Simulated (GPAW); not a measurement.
Troubleshooting GPAW: a failed run on MnF4 (Pbam, 10 atoms in the cell). The aim is a self-consistent single point with DFT LDA (Perdew-Wang 92), plane waves, GPAW PAW datasets LDA (gpaw-data 1.0.1).

Cell that was meant: a = 4.5516 Å, b = 8.9425 Å, c = 2.9046 Å, α = 90.00°, β = 90.00°, γ = 90.00°.

Part of the input:

```python
atoms.set_initial_magnetic_moments([4.0, 4.0, 0.0, 0.0, 0.0, 0.0, 0.0, 0.0, 0.0, 0.0])

calc = GPAW(spinpol=True,
            mode=PW(20),
            xc='LDA',
            kpts={'size': (3, 2, 5), 'gamma': True},
            occupations=FermiDirac(0.02),
```

Output (repeated stretches shortened):

```
Input parameters:
  convergence: {bands: -6,
                density: 1e-05,
                energy: 1e-05}
  kpts: {gamma: True,
         size: (3, 2, 5)}
  maxiter: 120
  mode: {ecut: 20.0,
         name: pw}
  nbands: -8
  occupations: {fixmagmom: False,
                name: fermi-dirac,
                width: 0.02}
  spinpol: True
   [... lines left out ...]

Occupation numbers: Fermi-Dirac:
  width: 0.0200  # eV

Eigensolver

Densities:
  Coarse grid: 6*10*3 grid
  Fine grid: 12*20*6 grid
  Total Charge: 0.000000

Density mixing:
  Method: difference
  Backend: pulay
  Linear mixing parameter: 0.05
  old densities: 5
  Damping of long wavelength oscillations: 50

Hamiltonian:
  XC and Coulomb potentials evaluated on a 12*20*6 grid
  External potential:
    NoExternalPotential

Number of atoms: 10
Number of atomic orbitals: 58
Number of bands in calculation: 55
Number of valence electrons: 86
Bands to converge: 49

Density initialized from atomic densities
  55 bands from LCAO basis set

Atomic positions and initial magnetic moments

Positions:
   0 Mn     0.000000    0.000000    0.000000    ( 0.0000,  0.0000,  4.0000)
   1 Mn     2.275815    4.471230    0.000000    ( 0.0000,  0.0000,  4.0000)
   2 F      1.293027    1.172893    0.000000    ( 0.0000,  0.0000,  0.0000)
   3 F      3.258603    7.769567    0.000000    ( 0.0000,  0.0000,  0.0000)
   4 F      3.568842    3.298337    0.000000    ( 0.0000,  0.0000,  0.0000)
   5 F      0.982788    5.644123    0.000000    ( 0.0000,  0.0000,  0.0000)
   6 F      0.805092    8.062433    1.452300    ( 0.0000,  0.0000,  0.0000)
   7 F      3.746538    0.880027    1.452300    ( 0.0000,  0.0000,  0.0000)
   8 F      3.080907    5.351257    1.452300    ( 0.0000,  0.0000,  0.0000)
   9 F      1.470723    3.591203    1.452300    ( 0.0000,  0.0000,  0.0000)

Unit cell:
           periodic     x           y           z      points  spacing
  1. axis:    yes    4.551630    0.000000    0.000000     6     0.7586
  2. axis:    yes    0.000000    8.942460    0.000000    10     0.8942
  3. axis:    yes    0.000000    0.000000    2.904600     3     0.9682

  Lengths:   4.551630   8.942460   2.904600
  Angles:   90.000000  90.000000  90.000000

Effective grid spacing dv^(1/3) = 0.8693

Traceback (most recent call last):
   [... frames left out ...]
numpy.linalg.LinAlgError: Internal potrf return info = [10] for slices [0].
```

**Question.** Read the log: what does the program object to, and what is the fix?

**Answer.** The Cholesky factorisation (potrf) of the bands' overlap matrix fails, as the matrix isn't positive definite. The cause is the plane-wave cutoff: `PW` takes eV, and 20 eV is far too low. It leaves about 28 plane waves for 55 bands, which therefore can't be linearly independent. To fix it, set a sound cutoff in eV.

The sound input it was made from differs as follows (other fixes are possible):
```diff
-            mode=PW(20),
+            mode=PW(900),
```

With that input, the run converged in 30 iterations: free energy E − TS (from the program's reference atoms) -61.4678 eV; top of the valence band (on the code's own zero) -0.10 eV; gap on the k-point mesh 0.76 eV; largest force (vector length) 0.633 eV/Å; size of the cell's spin moment 6.00 μB (DFT LDA (Perdew-Wang 92), plane waves, GPAW PAW datasets LDA (gpaw-data 1.0.1)).

On the sound input: the starting cell comes from a database of computed structures (which also holds hypothetical and non-ambient phases and stackings), without a prior relaxation at this level. The magnetic order is the one reached from the typed start; others were not searched systematically.
